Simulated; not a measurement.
The parent structure is NaF in the rock salt structure (space group Fm-3m, No. 225).

```
NaF
1.0
    0.00000     2.35059     2.35059
    2.35059     0.00000     2.35059
    2.35059     2.35059     0.00000
Na F
1 1
Cartesian
  0.00000   0.00000   0.00000
  2.35059   2.35059   2.35059
```

Cartesian axes are those of the cell as printed.

Calculations: DFT with PBE, PAW potentials and a 420 eV plane-wave cutoff, no SOC.

Before the change:

| Property | Value |
|---|---|
| Band gap | 6.09 eV |
| Pressure | 0.00 GPa |
| Electron mass | 0.56 mₑ (at Γ) |

One thing is altered: uniaxial strain ε_zz = +0.50 %, all other strain components held at zero, atoms relaxed at fixed cell.

Question: Estimate the effect on the band gap.

Answer: The band gap decreases by 0.03 eV, from 6.09 eV to 6.06 eV.

Question: What does the calculation give for the pressure after the change?

Answer: The pressure (mean of the normal stresses, compression positive) goes from zero to -0.22 GPa.

Question: How does this affect the electron mass?

Answer: The electron mass becomes 0.57 mₑ (at Γ) (base: 0.56 mₑ (at Γ)).

Effective masses come from finite differences of ±0.01 Å⁻¹. Stability against distortions was not tested.
